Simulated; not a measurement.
The parent structure is ZnS in the zinc blende structure (space group F-43m, No. 216; a = 5.357 Å).

Now apply this change: cell and atoms relaxed at a pressure of 4.5 GPa.

Levels (PAW): PBEsol (420 eV, no spin-orbit coupling); HSE06+SOC (420 eV, spin-orbit coupling included).

The geometry is relaxed with PBEsol.

| Property | Value |
|---|---|
| PBEsol valence-band top at Γ | 0.00, 0.00, 0.00 eV |
| PBEsol lowest conduction level above the VBM at special points | Γ 2.31 eV; X 3.05 eV; L 3.32 eV |

With HSE06+SOC at the same geometry, the valence-band top at Γ (three highest Kramers pairs, from the VBM) changes from 0.00, 0.00, 0.00 eV to 0.00, 0.00, -0.07 eV; the lowest conduction level above the VBM at special points becomes Γ 3.68 eV; X 4.17 eV; L 4.69 eV (PBEsol: Γ 2.31 eV; X 3.05 eV; L 3.32 eV). The threefold valence maximum splits by Δso ≈ 0.07 eV.

Single points use the geometry relaxed with PBEsol. Differences between runs with and without spin-orbit coupling are approximate. The levels and masses belong to the bands next to the band gap. Load acts through the strain it causes; cell and atoms are relaxed under it. No phonon test of stability was made. Tetrahedral semiconductors of this kind turn to denser phases somewhere between about 1 and 50 GPa; those were not computed, so compressed cells here can lie past the real transition.
